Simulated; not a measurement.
A run: ZnInGaO4 with a change (uniaxial strain ε_yy = +1.69 %); PBEsol/PAW, no SOC.

Input:

Input:
```yaml
crystal:
  lattice:
    - [1.6573754888, 0.9730575611, 8.5836990962]
    - [-1.6573754888, 0.9730575611, 8.5836990962]
    - [0, -1.9461151222, 8.5836990962]
  atoms:
    - { symbol: In, position: [0.9970512218, 0.9970512218, 0.9970512218] }
    - { symbol: Ga, position: [0.2128679679, 0.2128679679, 0.2128679679] }
    - { symbol: Zn, position: [0.781311423, 0.781311423, 0.781311423] }
    - { symbol: O, position: [0.1362679578, 0.1362679578, 0.1362679578] }
    - { symbol: O, position: [0.8788319999, 0.8788319999, 0.8788319999] }
    - { symbol: O, position: [0.2887583519, 0.2887583519, 0.2887583519] }
    - { symbol: O, position: [0.7049110776, 0.7049110776, 0.7049110776] }
basis: { ecutwfc: 420, ecutrho_ratio: 4, xc_grid: 2, fft_grid_basis: typed }
kpoints: { mp_grid: { grid: [12, 12, 12] } }
hamiltonian:
  xc: pbesol
  dispersion: none
  pseudopotentials: { kind: paw }
scf: { occupations: { method: fermi_dirac, width: 0.05 }, convergence: { dr2_threshold: 0.0000000007 } }
relax: { f_tol: 0.005, max_steps: 50 }
output: { forces: true, stress: true }
checkpoint: { write: state.ck, write_every: 1000 }
```

Output (explanatory and most iteration lines left out):

```
Relaxation: its limit of steps is 50 (relax.max_steps)
Pseudopotential: In, paw, valence charge 13
Pseudopotential: Ga, paw, valence charge 13
Pseudopotential: Zn, paw, valence charge 12
Pseudopotential: O, paw, valence charge 6
Crystal: 7 atoms, lattice volume = 83.059 Å³
Basis set: ecut = 420 eV, 1643 PW (Γ), exchange–correlation on 120×120×120 points (8 copies of the dense FFT grid, shifted against one another)
Bands: 38, of which v1, the nominal top of the filled ones, is band 31 counted from 1 (30 counted from 0)
Symmetry: 2 space group operations
Space group: Cm (ITA 8), of the structure as read, at distance tolerance 4.4e-5 Å
k-points: 476 of 1728 (time reversal used)
Functional: x = pbesol(κ = 0.804, μ = 0.12345679012345678), c = pbesol(β = 0.046)
SCF iter   1: F=—  HF=-14794.608661 eV  |F-HF|=—  |Δ(HF+E_count)|=         —  Δρ=1.65e-2  dr2=1.87e-1  ethr=1.77e-3  ⟨swp⟩=6.0  Hψ=69240  notcnv=0  defer=1
SCF iter   2: F=—  HF=-14794.557529 eV  |F-HF|=—  |Δ(HF+E_count)|=   5.11e-2  Δρ=2.72e-3  dr2=4.41e-3  ethr=3.01e-4  ⟨swp⟩=2.5  Hψ=33495  notcnv=0  defer=896
SCF 1 converged in 11 iterations: F = -14794.556646 eV  dr2 = 4.02e-10
relax step   1: F+E_penalty+E_count = -14794.55664583 eV  Δ(F+E_penalty+E_count) = +0.000e0 eV  max|allowed force component| = 1.921e-1 eV/Å  Δτ_max = 0.0000 Å  (11 SCF iters, accepted)
Crystal: 7 atoms, lattice volume = 83.059 Å³
SCF iter   1: F=—  HF=-14794.559245 eV  |F-HF|=—  |Δ(HF+E_count)|=         —  Δρ=1.83e-3  dr2=8.36e-4  ethr=1.33e-6  ⟨swp⟩=2.1  Hψ=53430  notcnv=0  defer=912
SCF iter   2: F=—  HF=-14794.559037 eV  |F-HF|=—  |Δ(HF+E_count)|=   2.09e-4  Δρ=9.18e-4  dr2=2.14e-4  ethr=1.33e-6  ⟨swp⟩=2.0  Hψ=18515  notcnv=0  defer=912
SCF 2 converged in 9 iterations: F = -14794.558926 eV  dr2 = 2.12e-10
relax step   2: F+E_penalty+E_count = -14794.55892640 eV  Δ(F+E_penalty+E_count) = -2.281e-3 eV  max|allowed force component| = 9.140e-2 eV/Å  Δτ_max = 0.0128 Å  (9 SCF iters, accepted)
Crystal: 7 atoms, lattice volume = 83.059 Å³
SCF iter   1: F=—  HF=-14794.560391 eV  |F-HF|=—  |Δ(HF+E_count)|=         —  Δρ=1.70e-3  dr2=9.92e-4  ethr=7.69e-6  ⟨swp⟩=2.3  Hψ=43065  notcnv=0  defer=908
SCF iter   2: F=—  HF=-14794.560043 eV  |F-HF|=—  |Δ(HF+E_count)|=   3.48e-4  Δρ=8.05e-4  dr2=2.26e-4  ethr=1.60e-6  ⟨swp⟩=2.7  Hψ=33467  notcnv=0  defer=908
SCF 3 converged in 9 iterations: F = -14794.559902 eV  dr2 = 2.32e-10
relax step   3: F+E_penalty+E_count = -14794.55990180 eV  Δ(F+E_penalty+E_count) = -9.754e-4 eV  max|allowed force component| = 3.439e-2 eV/Å  Δτ_max = 0.0093 Å  (9 SCF iters, accepted)
Crystal: 7 atoms, lattice volume = 83.059 Å³
SCF iter   1: F=—  HF=-14794.560063 eV  |F-HF|=—  |Δ(HF+E_count)|=         —  Δρ=6.42e-4  dr2=1.02e-4  ethr=4.32e-6  ⟨swp⟩=2.0  Hψ=42889  notcnv=0  defer=908
SCF iter   2: F=—  HF=-14794.560039 eV  |F-HF|=—  |Δ(HF+E_count)|=   2.39e-5  Δρ=3.09e-4  dr2=2.29e-5  ethr=1.65e-7  ⟨swp⟩=2.9  Hψ=35757  notcnv=0  defer=908
SCF 4 converged in 9 iterations: F = -14794.559955 eV  dr2 = 3.98e-11
relax step   4: F+E_penalty+E_count = -14794.55995455 eV  Δ(F+E_penalty+E_count) = -5.276e-5 eV  max|allowed force component| = 2.631e-2 eV/Å  Δτ_max = 0.0065 Å  (9 SCF iters, accepted)
Crystal: 7 atoms, lattice volume = 83.059 Å³
SCF iter   1: F=—  HF=-14794.560081 eV  |F-HF|=—  |Δ(HF+E_count)|=         —  Δρ=5.41e-4  dr2=8.37e-5  ethr=1.29e-6  ⟨swp⟩=2.0  Hψ=42889  notcnv=0  defer=905
SCF iter   2: F=—  HF=-14794.560051 eV  |F-HF|=—  |Δ(HF+E_count)|=   3.06e-5  Δρ=2.51e-4  dr2=1.45e-5  ethr=1.35e-7  ⟨swp⟩=2.0  Hψ=36656  notcnv=0  defer=903
SCF 5 converged in 8 iterations: F = -14794.559987 eV  dr2 = 2.71e-10
relax step   5: F+E_penalty+E_count = -14794.55998736 eV  Δ(F+E_penalty+E_count) = -3.281e-5 eV  max|allowed force component| = 3.068e-2 eV/Å  Δτ_max = 0.0054 Å  (8 SCF iters, accepted)
Crystal: 7 atoms, lattice volume = 83.059 Å³
SCF iter   1: F=—  HF=-14794.560104 eV  |F-HF|=—  |Δ(HF+E_count)|=         —  Δρ=1.33e-4  dr2=7.41e-6  ethr=1.32e-7  ⟨swp⟩=2.0  Hψ=40102  notcnv=0  defer=903
SCF iter   2: F=—  HF=-14794.560086 eV  |F-HF|=—  |Δ(HF+E_count)|=   1.80e-5  Δρ=6.14e-5  dr2=1.56e-6  ethr=1.20e-8  ⟨swp⟩=2.0  Hψ=24776  notcnv=0  defer=903
SCF 6 converged in 7 iterations: F = -14794.560026 eV  dr2 = 2.03e-10
relax step   6: F+E_penalty+E_count = -14794.56002567 eV  Δ(F+E_penalty+E_count) = -3.831e-5 eV  max|allowed force component| = 3.143e-3 eV/Å  Δτ_max = 0.0017 Å  (7 SCF iters, accepted)
SCF converged after 7 iterations
Free energy (F): -14794.560026 eV
Internal energy: -14794.560025 eV  (E = F + TS)
E sigma→0 (E₀):  -14794.560026 eV
Entropy (-TS):   -0.000000 eV (-0.000 meV/atom)
Fermi energy:    8.692588 eV
--- Forces (eV/Å), atoms counted from 1 ---
  atom   1  In     0.00000000     0.00023241     0.00314408
  atom   2  Ga     0.00000000     0.00027317    -0.00157708
  atom   3  Zn     0.00000000     0.00049258     0.00066625
  atom   4  O      0.00000000     0.00013765     0.00003348
  atom   5  O      0.00000000    -0.00095031    -0.00030490
  atom   6  O      0.00000000     0.00025789     0.00056619
  atom   7  O      0.00000000    -0.00044391    -0.00252081
--- Stress (GPa, compression-positive) ---
       -2.195979       0.000000       0.000000
        0.000000      -4.108308      -0.160678
        0.000000      -0.160678      -2.033190
  P = ⅓ Tr σ = -2.7792 GPa (-27.792 kbar)
--- Relaxed structure (6 steps of the walk, 6 accepted, 0 SCFs on fresh bases) ---
  atoms:
    - { symbol: In, position: [0.9965947184799933, 0.9965947184799933, 0.9979405449458745] }
    - { symbol: Ga, position: [0.21338895598006943, 0.21338895598006943, 0.2118606593230419] }
    - { symbol: Zn, position: [0.7821332892963446, 0.7821332892963446, 0.7804590776423987] }
    - { symbol: O, position: [0.13416700081093946, 0.13416700081093946, 0.14027968882282424] }
    - { symbol: O, position: [0.881183149198313, 0.881183149198313, 0.873725409434407] }
    - { symbol: O, position: [0.2874449116740185, 0.2874449116740185, 0.29172297670750486] }
    - { symbol: O, position: [0.7050879744603223, 0.7050879744603223, 0.7040116430239493] }
```

No phonon test of stability was made. The cell was made from an ordered model of ZnInGaO4 (space group R3m, No. 160; in the real crystal, R-3m, Ga and Zn share one site at random) by this change: uniaxial strain ε_yy = +1.69 %.
